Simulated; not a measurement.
An input (DFT with r2SCAN, PAW potentials and a 500 eV plane-wave cutoff, spin-orbit coupling left out):

Input:
```yaml
crystal:
  lattice:
    - [2.3794457514, 1.3737736451, 4.3317214194]
    - [-2.3794457514, 1.3737736451, 4.3317214194]
    - [0, -2.7475472902, 4.3317214194]
  atoms:
    - { symbol: Al, position: [0.351911947, 0.351911947, 0.351911947] }
    - { symbol: Al, position: [0.148088053, 0.148088053, 0.148088053] }
    - { symbol: Al, position: [0.648088053, 0.648088053, 0.648088053] }
    - { symbol: Al, position: [0.851911947, 0.851911947, 0.851911947] }
    - { symbol: O, position: [0.556365728, 0.943634272, 0.25] }
    - { symbol: O, position: [0.25, 0.556365728, 0.943634272] }
    - { symbol: O, position: [0.943634272, 0.25, 0.556365728] }
    - { symbol: O, position: [0.443634272, 0.056365728, 0.75] }
    - { symbol: O, position: [0.75, 0.443634272, 0.056365728] }
    - { symbol: O, position: [0.056365728, 0.75, 0.443634272] }
basis: { ecutwfc: 500, ecutrho_ratio: 4, xc_grid: 4, fft_grid_basis: typed }
kpoints: { mp_grid: { grid: [8, 8, 8] } }
hamiltonian:
  xc: r2scan
  dispersion: none
  pseudopotentials: { kind: paw }
scf: { occupations: { method: fermi_dirac, width: 0.05 } }
relax: { f_tol: 0.005, max_steps: 50, cell: { stress_tol: 0.01, sigma_target: [0, 0, 2, 0, 0, 0] } }
output: { forces: true, stress: true }
checkpoint: { write: state.ck, write_every: 1000 }
```

### Question
Which symmetry and how many k-points will the program report, and about how many plane waves at Γ?

### Answer
Space group R-3c (ITA 167) with 12 operations, k-points 65 of 512, and 2169 plane waves at Γ.

Load acts through the strain it causes; cell and atoms are relaxed under it. sigma_target is in GPa, compression positive, in the order xx, yy, zz, yz, xz, xy. Beyond what the load breaks, stability against distortions was not tested. The input's cell is that of Al2O3 in the corundum structure (space group R-3c, No. 167), relaxed without load; the run then relaxes it under uniaxial stress, 2 GPa compression along z.
